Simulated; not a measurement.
**Ag3SI, pressure series**

Base system: Ag3SI in the anti-perovskite structure (space group Pm-3m, No. 221).

```
Ag3SI
1.0
    4.86867     0.00000     0.00000
    0.00000     4.86867     0.00000
    0.00000     0.00000     4.86867
Ag S I
3 1 1
Direct
  0.50000   0.50000   0.00000
  0.00000   0.50000   0.50000
  0.50000   0.00000   0.50000
  0.50000   0.50000   0.50000
  0.00000   0.00000   0.00000
```

The lattice constant is relaxed at each pressure. The cubic symmetry is kept, which holds every atom on its ideal site; in real Ag3SI the silver atoms sit off these sites.

Levels (PAW): PBEsol (420 eV, no spin-orbit coupling); HSE06 (420 eV, no spin-orbit coupling).

Band gaps by level, all at the geometries relaxed with PBEsol:

```
case               PBEsol    HSE06
----------------  -------  -------
base              0.71 eV  1.83 eV
pressure −2 GPa   0.62 eV  1.74 eV
pressure −1 GPa   0.67 eV  1.79 eV
pressure 0.3 GPa  0.73 eV  1.84 eV
pressure 0.7 GPa  0.75 eV  1.86 eV
pressure 3 GPa    0.80 eV  1.96 eV
pressure 5 GPa    0.76 eV  1.96 eV
pressure 7.5 GPa  0.70 eV  1.90 eV
```

Single points use the geometry relaxed with PBEsol. HSE06 was sampled on its mesh, a few special points and the semilocal edge points, so its gap is an upper bound. Spin-orbit coupling, missing from the scalar runs, can matter with I. Load acts through the change of lattice constant it causes. Whether these cells are dynamically stable was not tested. Competing high-pressure phases were not computed.
